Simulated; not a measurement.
Seebeck coefficient (μV/K, mean over directions) of n-type AlP (F-43m) against carrier density, the program with PBEsol, rigid bands. Computed gap 1.45 eV; densities at which minority carriers matter at this gap, or further valleys turn the trend, are left out. Conductivity mass 0.33 mₑ (harmonic mean over directions), N_c = 1.7e19 cm⁻³ at 300 K.

```csv
electron density,300 K,500 K
1e16 cm⁻³,-853,-921
1e17 cm⁻³,-655,-722
1e18 cm⁻³,-457,-524
3e18 cm⁻³,-363,-430
1e19 cm⁻³,___,-328
3e19 cm⁻³,___,-238
1e20 cm⁻³,___,-148
3e20 cm⁻³,-52,-86
1e21 cm⁻³,-28,-47
```

What belongs in the gaps?


- 1e19 cm⁻³, 300 K: -262
- 3e19 cm⁻³, 300 K: -177
- 1e20 cm⁻³, 300 K: -99

Rigid bands with a gap fixed in temperature, one relaxation time for all states, no polarons or phonon drag, and whether or not such doping can be reached. Spin-orbit coupling is left out.
